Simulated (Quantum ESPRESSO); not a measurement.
## Quantum ESPRESSO run on HgTe (F-43m, 2 atoms in the cell): self-consistent single point

Computed with PBE, PseudoDojo standard norm-conserving (PBE) pseudopotentials (plane waves; Quantum ESPRESSO 7.5).

This input was run:

```fortran
&control
   calculation = 'scf'
   prefix = 'run'
   outdir = './out'
   pseudo_dir = './'
   tprnfor = .true.
   tstress = .true.
/
&system
   ibrav = 0
   nat = 2
   ntyp = 2
   ecutwfc = 85
   occupations = 'smearing'
   smearing = 'gauss'
   degauss = 0.0147
/
&electrons
   conv_thr = 1e-10
   mixing_beta = 0.3
/
ATOMIC_SPECIES
Hg   200.5920  Hg.upf
Te   127.6000  Te.upf
ATOMIC_POSITIONS crystal
Hg    0.000000000    0.000000000    0.000000000
Te    0.250000000    0.250000000    0.250000000
K_POINTS automatic
7 7 7  0 0 0
CELL_PARAMETERS angstrom
   0.000000000     3.345257000     3.345257000
   3.345257000     0.000000000     3.345257000
   3.345257000     3.345257000     0.000000000
```

Output (repeated stretches shortened):

```
     Message from routine setup:
     using ibrav=0 with symmetry is DISCOURAGED, use correct ibrav instead
     G-vector sticks info
     --------------------
     sticks:   dense  smooth     PW     G-vecs:    dense   smooth      PW
     Sum        1891    1891    517                53497    53497    7991

     bravais-lattice index     =            0
     lattice parameter (alat)  =       8.9401  a.u.
     unit-cell volume          =     505.2602 (a.u.)^3
     number of atoms/cell      =            2
     number of atomic types    =            2
     number of electrons       =        36.00
     number of Kohn-Sham states=           22
     kinetic-energy cutoff     =      85.0000  Ry
     charge density cutoff     =     340.0000  Ry
     scf convergence threshold =      1.0E-10
     mixing beta               =       0.3000
     number of iterations used =            8  plain     mixing
     Exchange-correlation= PBE
                           (   1   4   3   4   0   0   0)

     crystal axes: (cart. coord. in units of alat)
               a(1) = (   0.000000   0.707107   0.707107 )
               a(2) = (   0.707107   0.000000   0.707107 )
               a(3) = (   0.707107   0.707107   0.000000 )

     reciprocal axes: (cart. coord. in units 2 pi/alat)
               b(1) = ( -0.707107  0.707107  0.707107 )
               b(2) = (  0.707107 -0.707107  0.707107 )
               b(3) = (  0.707107  0.707107 -0.707107 )

     ./Hg.upf
     Pseudo is Norm-conserving + core correction, Zval = 20.0
     Using radial grid of 1262 points,  7 beta functions with:

     ./Te.upf
     Pseudo is Norm-conserving + core correction, Zval = 16.0
     Using radial grid of 1294 points,  9 beta functions with:

     atomic species   valence    mass     pseudopotential
     Hg               20.00   200.59200     Hg( 1.00)
     Te               16.00   127.60000     Te( 1.00)

     24 Sym. Ops. (no inversion) found

   Cartesian axes

     site n.     atom                  positions (alat units)
         1        Hg     tau(   1) = (   0.0000000   0.0000000   0.0000000  )
         2        Te     tau(   2) = (   0.3535534   0.3535534   0.3535534  )

     number of k points=    20  Gaussian smearing, width (Ry)=  0.0147
                       cart. coord. in units 2pi/alat
        k(    1) = (   0.0000000   0.0000000   0.0000000), wk =   0.0058309
        k(    2) = (   0.1010153   0.1010153  -0.1010153), wk =   0.0466472
        k(    3) = (   0.2020305   0.2020305  -0.2020305), wk =   0.0466472
   [... 17 lines left out ...]

     Dense  grid:    53497 G-vectors     FFT dimensions: (  54,  54,  54)

     Initial potential from superposition of free atoms

     starting charge      35.9997, renormalised to      36.0000

     Self-consistent Calculation

     iteration #  1     ecut=    85.00 Ry     beta= 0.30
     Davidson diagonalization with overlap
     ethr =  1.00E-02,  avg # of iterations =  5.2

     Threshold (ethr) on eigenvalues was too large:
     Diagonalizing with lowered threshold

     Davidson diagonalization with overlap
     ethr =  1.35E-04,  avg # of iterations =  3.5

     total energy              =    -542.83048385 Ry
     estimated scf accuracy    <       0.04936597 Ry

     iteration #  2     ecut=    85.00 Ry     beta= 0.30
     Davidson diagonalization with overlap
     ethr =  1.37E-04,  avg # of iterations =  2.0

     total energy              =    -542.83571138 Ry
     estimated scf accuracy    <       0.00534401 Ry

     iteration #  3     ecut=    85.00 Ry     beta= 0.30
     Davidson diagonalization with overlap
     ethr =  1.48E-05,  avg # of iterations =  2.5

     total energy              =    -542.83603683 Ry
     estimated scf accuracy    <       0.00140080 Ry

   [... 6 blocks of this kind left out ...]

     iteration # 10     ecut=    85.00 Ry     beta= 0.30
     Davidson diagonalization with overlap
     ethr =  1.85E-12,  avg # of iterations =  4.2

     total energy              =    -542.83614235 Ry
     estimated scf accuracy    <          2.0E-10 Ry

     iteration # 11     ecut=    85.00 Ry     beta= 0.30
     Davidson diagonalization with overlap
     ethr =  5.42E-13,  avg # of iterations =  2.0

     End of self-consistent calculation

          k = 0.0000 0.0000 0.0000 (  6735 PWs)   bands (ev):

  -107.4315 -55.7555 -55.7555 -55.7555 -29.1910 -29.1910 -29.1910 -29.1878
   -29.1878  -4.0235   0.4871   0.4871   0.4871   0.9003   0.9003   6.3153
     7.2815   7.2815   7.2815  11.6956  11.6956  11.6956

          k = 0.1010 0.1010-0.1010 (  6681 PWs)   bands (ev):

  -107.4315 -55.7555 -55.7555 -55.7555 -29.1910 -29.1909 -29.1909 -29.1878
   -29.1878  -3.9439   0.5086   0.5086   0.5277   0.8988   0.8988   5.2516
     7.1067   7.1067   7.8946  11.5849  11.9440  11.9440

   [... 18 blocks of this kind left out ...]

     the Fermi energy is     7.3958 ev

!    total energy              =    -542.83614235 Ry
     estimated scf accuracy    <          1.0E-11 Ry
     smearing contrib. (-TS)   =      -0.00010890 Ry
     internal energy E=F+TS    =    -542.83603346 Ry

     The total energy is F=E-TS. E is the sum of the following terms:
     one-electron contribution =    -331.12350144 Ry
     hartree contribution      =     171.04996009 Ry
     xc contribution           =    -104.28096410 Ry
     ewald contribution        =    -278.48152800 Ry

     convergence has been achieved in  11 iterations

     Forces acting on atoms (cartesian axes, Ry/au):

     atom    1 type  1   force =     0.00000000    0.00000000    0.00000000
     atom    2 type  2   force =    -0.00000000    0.00000000    0.00000000

     Total force =     0.000000     Total SCF correction =     0.000000

          total   stress  (Ry/bohr**3)                   (kbar)     P=       -6.30
  -0.00004282   0.00000000   0.00000000           -6.30        0.00        0.00
   0.00000000  -0.00004282   0.00000000            0.00       -6.30        0.00
   0.00000000   0.00000000  -0.00004282            0.00        0.00       -6.30

   JOB DONE.
```

The run converged in 11 iterations.

The starting cell comes from a database of computed structures (which also holds hypothetical and non-ambient phases and stackings), without a prior relaxation at this level. Its lattice was rescaled by a random factor within 2.5 % of one. The run gives no clean gap (levels at the Fermi energy touch, overlap or are partly filled at this smearing), which alone does not show that the compound is a metal.

Cost on one core of a shared machine: roughly 40 s.
